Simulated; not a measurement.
Worked example: self-consistent single point of a (101) slab of Ni3Fe (cut from a parent of space group no. 221; 12 atoms in the cell) in the unnamed code.

Computed with PBE, PAW files (plane waves; the unnamed code).

```xyz
12
Lattice="3.6033 0.0000 0.0000 0.0000 5.0958 0.0000 0.0000 0.0000 20.2755" Properties=species:S:1:pos:R:3 pbc="T T T"
Fe     0.0000     2.3347     8.2551
Fe     0.0000     4.8826    10.7653
Fe     0.0000     2.3347    13.2755
Ni     1.8016     1.0607     7.0000
Ni     0.0000     4.8826     8.2551
Ni     1.8016     3.6086     7.0000
Ni     1.8016     3.6086     9.5102
Ni     0.0000     2.3347    10.7653
Ni     1.8016     1.0607     9.5102
Ni     1.8016     1.0607    12.0204
Ni     0.0000     4.8826    13.2755
Ni     1.8016     3.6086    12.0204
```
Moments meant for the start (each program seeds them in its own way; μB, in the order of the atoms Fe Fe Fe Ni Ni Ni Ni Ni Ni Ni Ni Ni): 4.0 4.0 4.0 2.0 2.0 2.0 2.0 2.0 2.0 2.0 2.0 2.0.

Reference input (self-consistent single point, DFT, PBE, plane waves, PAW files): basis.ecutwfc = 420 eV; kpoints.mp_grid.grid = 7 5 1; hamiltonian.xc = pbe; hamiltonian.pseudopotentials = {kind: paw} (the program's default PAW files); magnetization.spin_polarized = true; scf.occupations.method = cold; scf.occupations.width = 0.136 eV. This run's input differs from it in these lines:

Unnamed-code input:
```diff
@@ -22,3 +22,3 @@
 kpoints:
-  mp_grid: { grid: [7, 5, 1] }
+  mp_grid: { grid: [10, 7, 1] }
 hamiltonian:
```

Output (repeated stretches shortened):

```
SCF iter   1: F=—  HF=-65988.856972 eV  |F-HF|=—  |Δ(HF+E_count)|=         —  Δρ=8.12e-2 (↑8.12e-2 ↓6.81e-2)  dr2=1.89e1  dr2_m=1.80e1  M=17.464 μB ∫|m|=18.370 μB  β_m=0.30  ethr=3.10e-3  ⟨swp⟩=11.3  Hψ=37714  notcnv=0  defer=233
Mixer restart at iter 1: flushing history
all-band conjugate gradients solve this SCF's bands
preconditioner: auto → LDOS
spin=Collinear: LDOS preconditioning applied to the charge; magnetization (m = ρ↑ − ρ↓) channel mixes plain (no charge-response kernel on spin).
   [... lines left out ...]
SCF iter  22: F=—  HF=-65994.298831 eV  |F-HF|=—  |Δ(HF+E_count)|=   8.56e-7  S|Δr|=    0.00e0  Δρ=6.90e-6 (↑1.29e-6 ↓6.90e-6)  dr2=1.94e-7  dr2_m=4.36e-8  M=15.131 μB ∫|m|=16.709 μB  β_m=0.80  ethr=1.52e-10  ⟨swp⟩=2.0  Hψ=7770  notcnv=0  defer=1052
SCF iter  23: F=-65994.298831 eV  HF=-65994.298831 eV  |F-HF|=6.56e-8  |Δ(HF+E_count)|=   6.70e-8  S|Δr|=    0.00e0  Δρ=3.61e-6 (↑1.36e-6 ↓3.61e-6)  dr2=9.65e-8  dr2_m=7.82e-9  M=15.131 μB ∫|m|=16.709 μB  ethr=4.76e-11  ⟨swp⟩=14.3  Hψ=38824  notcnv=0
SCF 1 converged in 23 iterations: F = -65994.298831 eV  dr2 = 9.65e-8
Stability not checked (fill_not_monotonic)
Magnetization: 15.1313 μB (112.5656 up, 97.4344 down)
Absolute magnetization: 16.7245 μB (∫|ρ↑−ρ↓|, with the PAW one-centre terms)
Spin contamination: 0.3871 ħ² per cell (⟨S²⟩ above its minimum at these occupations)
Per-site moments (μB) at R_I (Å): [(2.937234229333092, 1.0354525508249999), (2.9505568606662553, 1.0354525508249999), (3.173647581274528, 1.03546091446875), (0.7855964717284839, 1.03546091446875), (0.6509300569022909, 1.0354525508249999), [...]
Free energy (F): -65994.298831 eV
Internal energy: -65994.280849 eV  (E = F + TS)
   [... lines left out ...]
Fermi energy:    3.873221 eV
   [... lines left out ...]
  atom  12  Ni     0.00000000    -0.03495185     0.47353897
--- Stress (GPa, compression-positive) ---
       -4.946415       0.000000       0.000000
        0.000000      -4.771570       0.000000
        0.000000       0.000000      -3.213433
  P = ⅓ Tr σ = -4.3105 GPa (-43.105 kbar)
  The stress holds the Pulay correction. Without it, at fixed plane waves, as pw.x and ABINIT print it: P = -4.3552 GPa
```

The run converged in 23 iterations. 

The starting cell has typed, rounded lattice constants, without a prior relaxation at this level. The slab is cut from that crystal, and its faces are unrelaxed. Its lattice was rescaled in the plane by a random factor within 2.5 % of one. The magnetic order is the one reached from the typed start; others were not searched systematically. The two faces of this cut differ, and no dipole correction was used.

These are the values that this program gave, and no reference: magnetic slabs can end in a higher state.

Cost on one core of a shared machine: roughly 8 min.
